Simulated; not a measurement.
Functionals compared on the (11-20) surface of 4H silicon carbide in its 1x1 cell (cut with top plane 4 C + 4 Si, bottom plane 4 C + 4 Si), relaxed from an ideal cut (the real face may reconstruct), outermost plane spacing 1.55 Å in the ideal cut, in the program (plane waves, PAW). The structure was relaxed with PBE; the other rows are single points on it, each with its references at the same level. Cutoff 420 eV (500 eV for r2SCAN). Ionisation potential less electron affinity is the bulk band gap; PBE's edges come from a band calculation, the others move with the bulk's levels on the slab's mesh. HSE06 used the coarser mesh 3x2x1.

Slab: 64 atoms, C32Si32, 10.8 Å thick at the start; k 5x3x1, smearing 0.025 eV, dipole-corrected; all atoms relaxed; held to the start's symmetry, so lower structures may exist; no spin, no spin-orbit, no U. These notes are the PBE run's.

| functional | surface energy (J/m²) | ionisation potential (eV) | electron affinity (eV) | rough cost of the single point |
|---|---|---|---|---|
| PBE | 2.76 | 5.90 | 3.68 | – |
| LDA | 3.06 | 6.16 | 3.99 | very roughly 5 core-minutes |
| PBEsol | 2.94 | 5.94 | 3.82 | around 5 core-minutes (rough) |
| RPBE | 2.60 | 5.79 | 3.55 | roughly 5 core-minutes |
| r2SCAN | … | … | … | around 8 core-minutes (rough) |
| HSE06 | 3.01 | 6.47 | 3.33 | roughly 110 core-minutes |

Q: Some entries are withheld; supply them.

A: 
- r2SCAN, surface energy (J/m²): 2.99
- r2SCAN, ionisation potential (eV): 6.11
- r2SCAN, electron affinity (eV): 3.52

The program is a first-principles code.
